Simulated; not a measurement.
```yaml
crystal:
  lattice:
    - [-2.85490, -1.64898, -4.67076]
    - [-2.85504, 4.94550, 0.00059]
    - [5.70967, 3.29620, -4.67006]
  atoms:
    - { symbol: La, position: [0.43295, 0.50006, 0.96589] }
    - { symbol: La, position: [0.93130, 0.99991, 0.46613] }
    - { symbol: La, position: [0.43411, 0.49886, 0.46686] }
    - { symbol: La, position: [0.93277, 0.00100, 0.96652] }
    - { symbol: Mo, position: [0.93662, 0.50077, 0.71950] }
    - { symbol: Mo, position: [0.43804, 0.99913, 0.21778] }
    - { symbol: Mo, position: [0.93851, 0.50043, 0.21932] }
    - { symbol: W, position: [0.43285, 0.99942, 0.71622] }
    - { symbol: N, position: [0.16610, 0.27945, 0.16671] }
    - { symbol: N, position: [0.66661, 0.77684, 0.66682] }
    - { symbol: N, position: [0.88997, 0.44459, 0.44361] }
    - { symbol: N, position: [0.38825, 0.94428, 0.94465] }
    - { symbol: N, position: [0.10918, 0.77805, 0.22233] }
    - { symbol: N, position: [0.61245, 0.27682, 0.72226] }
    - { symbol: N, position: [0.89090, 0.55441, 0.94365] }
    - { symbol: N, position: [0.38897, 0.05352, 0.44512] }
    - { symbol: N, position: [0.61038, 0.72317, 0.22220] }
    - { symbol: N, position: [0.11421, 0.22421, 0.72175] }
    - { symbol: N, position: [0.66563, 0.22118, 0.16819] }
    - { symbol: N, position: [0.16669, 0.72393, 0.66774] }
```

Values marked by level come from PBE (plane waves to 420 eV, PAW); PBE with spin-orbit coupling (plane waves to 420 eV, PAW); HSE06 (plane waves to 420 eV, PAW). Geometries and values that name no level are of the first. Values not marked SOC have no spin–orbit coupling; the runs are not spin-polarised. Its k-point mesh 4×4×3, Fermi–Dirac width 0.01 eV. HSE06 ran on meshes of its own (3×3×2); its edges and gaps are taken over the mesh and over extra points off it, mostly where PBE has its edges.

Give the composition and order of this alloy cell, and its volume, bond lengths and gap.

A 20-atom cell of La(W,Mo)N3 started in the polar rhombohedral perovskite structure, site fractions W 0.250, Mo 0.750, short-range order -0.33 in the first shell of the mixed sites (0 is random, a negative value favours unlike neighbours), space group P1 at the end.
volume per atom: 13.19 Å³
La–N bonds: 2.876 Å on average, from 2.552 to 3.198 (48)
La–Mo distances (neighbours, not bonds): 3.499 Å on average, from 3.464 to 3.545 (24)
Mo–N bonds: 2.064 Å on average, from 1.855 to 2.270 (18)
La–W distances (neighbours, not bonds): 3.498 Å on average, from 3.491 to 3.511 (8)
check of the structure type: not passed: over a tenth of the atoms count other neighbours than the ideal type within 1.2 times their shortest bond (scaled by covalent radii), so no mixing enthalpy is given
PBE gap over the mesh and listed points off it: 1.16 eV
HSE06 gap (3×3×2 mesh): 1.89 eV
PBE+SOC gap over the mesh: 1.14 eV (PBE without SOC over the same mesh: 1.22 eV)
